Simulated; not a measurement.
System: LaH3 (Fm-3m, No. 225; structure not from a measured cell). Method: r²SCAN+SOC (plane waves, PAW).

Numerical settings: plane-wave cutoff 560 eV, 18×18×18 k mesh, Fermi–Dirac smearing 0.05 eV, PAW data made under PBE.

Cell (relaxed with PBEsol):

```xyz
4
Lattice="0.0000 2.7502 2.7502 2.7502 0.0000 2.7502 2.7502 2.7502 0.0000" Properties=species:S:1:pos:R:3 pbc="T T T"
La     0.0000     0.0000     0.0000
H      2.7502     2.7502     2.7502
H      4.1253     4.1253     4.1253
H      1.3751     1.3751     1.3751
```

Q: Estimate the band gap and smallest direct gap on the k points sampled that the calculation returns.

A: 
- band gap = 0.02 eV (under three smearing widths, so not firm)
- smallest direct gap on the k points sampled = 0.20 eV

Note: cell and atoms aren't relaxed at this level (pressure 3.4 GPa).

Computed values are for the static lattice.

Cost on a shared machine: roughly 100 core-seconds.

The program is a quantum-chemistry and plane-wave code.
